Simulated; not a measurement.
```yaml
crystal:
  lattice:
    - [10.07511, -0.03132, -1.62113]
    - [-0.04952, 4.81363, -0.19983]
    - [0.04241, -0.20517, 5.36659]
  atoms:
    - { symbol: Si, position: [0.09962, 0.46023, 0.69264] }
    - { symbol: Hf, position: [0.62760, 0.41673, 0.73310] }
    - { symbol: Si, position: [0.40457, 0.52647, 0.28742] }
    - { symbol: Hf, position: [0.85390, 0.57380, 0.29245] }
    - { symbol: Hf, position: [0.34611, 0.92268, 0.75619] }
    - { symbol: Hf, position: [0.86585, 0.99618, 0.80339] }
    - { symbol: Hf, position: [0.14801, 0.06414, 0.22321] }
    - { symbol: Si, position: [0.62054, 0.99905, 0.16326] }
    - { symbol: O, position: [0.03936, 0.25988, 0.89507] }
    - { symbol: O, position: [0.52969, 0.11861, 0.87774] }
    - { symbol: O, position: [0.47954, 0.73440, 0.11123] }
    - { symbol: O, position: [0.96938, 0.83334, 0.12794] }
    - { symbol: O, position: [0.46375, 0.62201, 0.59665] }
    - { symbol: O, position: [0.97854, 0.73099, 0.63067] }
    - { symbol: O, position: [0.02522, 0.33397, 0.39381] }
    - { symbol: O, position: [0.55048, 0.25536, 0.35084] }
    - { symbol: O, position: [0.20034, 0.71177, 0.86839] }
    - { symbol: O, position: [0.71420, 0.75630, 0.96373] }
    - { symbol: O, position: [0.31036, 0.26694, 0.12551] }
    - { symbol: O, position: [0.75181, 0.23816, 0.08286] }
    - { symbol: O, position: [0.23095, 0.23503, 0.60884] }
    - { symbol: O, position: [0.80013, 0.34084, 0.61685] }
    - { symbol: O, position: [0.27185, 0.75803, 0.36960] }
    - { symbol: O, position: [0.71820, 0.84510, 0.42860] }
```

Computed with PBE (plane waves to 420 eV, PAW). Spin–orbit coupling is left out; PBE gaps are too small against experiment. Its k-point mesh 2×4×4, Fermi–Dirac width 0.01 eV.

Q: Give the composition and order of this alloy cell, and its volume, bond lengths and gap.

A: A 24-atom cell of (Hf,Si)O2 started in the monoclinic (baddeleyite) structure, site fractions Hf 0.625, Si 0.375, short-range order -0.30 among the nearest mixed sites of the first mixed sublattice (0 is random, a negative value favours unlike neighbours), space group P1 at the end, its cell sheared by up to 5° against the end member's.
The volume per atom comes out as 10.84 Å³. The Hf–O bonds (within 1.22 times the sum of covalent radii) comes out as 2.164 Å on average, from 1.982 to 2.569 (34), the O–Si bonds (within 1.22 times the sum of covalent radii) is 1.794 Å on average, from 1.674 to 1.996 (16) and the check of the structure type is not passed: over a tenth of the atoms count other neighbours than the ideal type within 1.2 times their shortest bond (scaled by covalent radii), so no mixing enthalpy is given. The PBE gap over the mesh and listed points off it is 4.07 eV.
